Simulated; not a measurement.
Start from Be2C (space group Fm-3m, No. 225; a = 4.328 Å). Axes: x, y, z lie along the cube axes.

(Cell as relaxed with PBE.)

Levels (PAW): PBE (420 eV, no SOC); PBEsol (420 eV, without spin-orbit coupling).

Each level relaxes its own structure.

| base | PBE | PBEsol |
|---|---|---|
| volume per atom | 6.76 Å³ | 6.68 Å³ |
| lattice parameter a | 4.328 Å | 4.311 Å |
| band gap | 1.17 eV | 1.08 eV |

Modification: compressive biaxial strain of 2.79 % in the plane normal to [001], as in epitaxy on a mismatched substrate; the out-of-plane cell vector and the atoms relax.

```tsv
quantity	PBE	PBEsol
out-of-plane strain	+0.20 %	+0.22 %
band gap	0.96 eV	0.87 eV
pressure (mean of the normal stresses, compression positive)	121.8 kbar	123.7 kbar
```

PBE's band gap lies 0.09 eV above PBEsol's; PBE's pressure lies 1.9 kbar below PBEsol's. Neither level is exact; PBEsol is the comparison here, not a measurement.

No phonon test of stability was made.
